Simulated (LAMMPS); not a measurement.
Symmetric tilt boundaries about [001] in Cu (fcc) at 0 K, each the lowest of many starting structures.

Method: classical force field (static), pair style meam, file AlSiMgCuFe.meam; code LAMMPS.

| rotation (°) | energy | Σ | excess volume | plane |
|---|---|---|---|---|
| 22.6 | 0.846 J/m² | 13 | 0.24 Å | (510) |
| 28.1 | 0.848 J/m² | 17 | 0.27 Å | (410) |
| 36.9 | 0.783 J/m² | 5 | 0.30 Å | (310) |
| 53.1 | 0.818 J/m² | 5 | 0.37 Å | (210) |
| 67.4 | 0.743 J/m² | 13 | 0.29 Å | (320) |
| 73.7 | 0.662 J/m² | 25 | 0.23 Å | (430) |
